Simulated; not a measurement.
A 32-atom cell of (B,Al)N started in the wurtzite structure, site fractions B 0.875, Al 0.125, short-range order -0.05 in the first shell of the mixed sites (0 is random, a negative value favours unlike neighbours), space group Cm at the end. The mixed sublattice has 16 sites.

The mixing enthalpy is taken against the end members in the wurtzite type (which need not be the stable form of BN), relaxed in the same cell and mesh.

The numbers are results of PBE (plane waves to 420 eV, PAW), not measurements. Scalar-relativistic, without spin–orbit coupling; PBE gaps are too small against experiment. Its k-point mesh 4×4×2, Fermi–Dirac width 0.01 eV.

```csv
cell,energy at zero smearing (eV)
BN,-8675.862
AlN,-14788.063
AlB7N8,-9434.487
```

Task: Work out the mixing enthalpy per mixed site and the interaction parameter Ω of a regular solution.

Result: With x = 2/16 of the second end member, ΔH = [-9434.487 − 14/16 × (-8675.862) − 2/16 × (-14788.063)] / 16 = 337 meV against the separate end members. Ω = ΔH / x(1 − x) = 3086 meV.
